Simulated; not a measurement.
Electronic density of states of amorphous Si₂₄O₂₄C₁₂N₁₂, density 2.35 g/cm³, on a 2×2×2 Γ-centred mesh with a Gaussian width of 0.1 eV; energies count from the Fermi level, whose place inside the gap is arbitrary. Cell and mesh are small, so fine structure isn't converged. Method: PBE, scalar-relativistic without spin-orbit coupling (plane waves to 420 eV, PAW). Sampling: a 2×2×2 Γ-centred mesh; Fermi-Dirac width 0.01 eV; collinear spin, started from moments on atoms (at the end a net moment of 0.0 μB, with unpaired spins of both signs, a broken-symmetry state; no other order was tried). In the spin-polarised cell the level spacing at the Fermi energy can part levels of unlike spin.

It comes from a melt-quench run on a machine-learned potential (CHGNet), relaxed afterwards by DFT. O and N atoms were pushed apart under 1.9 Å during the dynamics, to hinder bonds among them. The hot cell started wider than the set density and was brought back towards it in steps. It is the lowest in DFT energy of 2 quenches. It is a model cell: composition and starting density were chosen by hand, and all elements were melted together. No dispersion term was used. Its density started from a set value of 2.35 and ended at 2.35 g/cm³. Cooling (nominally 470 K/ps over its main leg) ran many orders faster than in experiment, which tends to leave more defects and strain. Values belong to this one cell and scatter from quench to quench. The volume was held where the preparation left it, at a PBE pressure of 0.6 GPa. Stress components on the final sampling reach 1.8 GPa.

(E - EF (eV), states/(eV atom)): (-12.00, 0.24); (-11.90, 0.24); (-11.80, 0.20); (-11.70, 0.15); (-11.60, 0.24); (-11.50, 0.29); (-11.40, 0.22); (-11.30, 0.16); (-11.20, 0.17); (-11.10, 0.20); (-11.00, 0.18); (-10.90, 0.18); (-10.80, 0.19); (-10.70, 0.19); (-10.60, 0.20); (-10.50, 0.18); (-10.40, 0.20); (-10.30, 0.22); (-10.20, 0.22); (-10.10, 0.23); (-10.00, 0.27); (-9.90, 0.27); (-9.80, 0.31); (-9.70, 0.32); (-9.60, 0.22); (-9.50, 0.23); (-9.40, 0.29); (-9.30, 0.34); (-9.20, 0.35); (-9.10, 0.36); (-9.00, 0.38); (-8.90, 0.28); (-8.80, 0.23); (-8.70, 0.26); (-8.60, 0.34); (-8.50, 0.39); (-8.40, 0.39); (-8.30, 0.34); (-8.20, 0.28); (-8.10, 0.26); (-8.00, 0.27); (-7.90, 0.29); (-7.80, 0.38); (-7.70, 0.39); (-7.60, 0.37); (-7.50, 0.42); (-7.40, 0.44); (-7.30, 0.44); (-7.20, 0.45); (-7.10, 0.46); (-7.00, 0.41); (-6.90, 0.42); (-6.80, 0.46); (-6.70, 0.46); (-6.60, 0.45); (-6.50, 0.51); (-6.40, 0.54); (-6.30, 0.48); (-6.20, 0.49); (-6.10, 0.55); (-6.00, 0.56); (-5.90, 0.56); (-5.80, 0.55); (-5.70, 0.54); (-5.60, 0.52); (-5.50, 0.54); (-5.40, 0.62); (-5.30, 0.60); (-5.20, 0.56); (-5.10, 0.58); (-5.00, 0.62); (-4.90, 0.60); (-4.80, 0.61); (-4.70, 0.65); (-4.60, 0.58); (-4.50, 0.55); (-4.40, 0.49); (-4.30, 0.45); (-4.20, 0.50); (-4.10, 0.43); (-4.00, 0.34); (-3.90, 0.33); (-3.80, 0.35); (-3.70, 0.37); (-3.60, 0.41); (-3.50, 0.31); (-3.40, 0.16); (-3.30, 0.12); (-3.20, 0.15); (-3.10, 0.09); (-3.00, 0.06); (-2.90, 0.21); (-2.80, 0.35); (-2.70, 0.34); (-2.60, 0.14); (-2.50, 0.02); (-2.40, 0.04); (-2.30, 0.12); (-2.20, 0.18); (-2.10, 0.15); (-2.00, 0.05); (-1.90, 0.01); (-1.80, 0.04); (-1.70, 0.11); (-1.60, 0.13); (-1.50, 0.12); (-1.40, 0.10); (-1.30, 0.05); (-1.20, 0.03); (-1.10, 0.17); (-1.00, 0.25); (-0.90, 0.14); (-0.80, 0.08); (-0.70, 0.03); (-0.60, 0.02); (-0.50, 0.06); (-0.40, 0.06); (-0.30, 0.08); (-0.20, 0.14); (-0.10, 0.06); (0.00, 0.01); (0.10, 0.05); (0.20, 0.13); (0.30, 0.08); (0.40, 0.01); (0.50, 0.01); (0.60, 0.07); (0.70, 0.14); (0.80, 0.10); (0.90, 0.13); (1.00, 0.11); (1.10, 0.14); (1.20, 0.20); (1.30, 0.23); (1.40, 0.17); (1.50, 0.06); (1.60, 0.04); (1.70, 0.15); (1.80, 0.28); (1.90, 0.29); (2.00, 0.25); (2.10, 0.23); (2.20, 0.22); (2.30, 0.15); (2.40, 0.11); (2.50, 0.19); (2.60, 0.25); (2.70, 0.16); (2.80, 0.15); (2.90, 0.21); (3.00, 0.23); (3.10, 0.26); (3.20, 0.28); (3.30, 0.26); (3.40, 0.27); (3.50, 0.35); (3.60, 0.38); (3.70, 0.34); (3.80, 0.33); (3.90, 0.36)

The level spacing at the Fermi energy on this mesh is 0.37 eV; the broadening fills part of it in the curve.
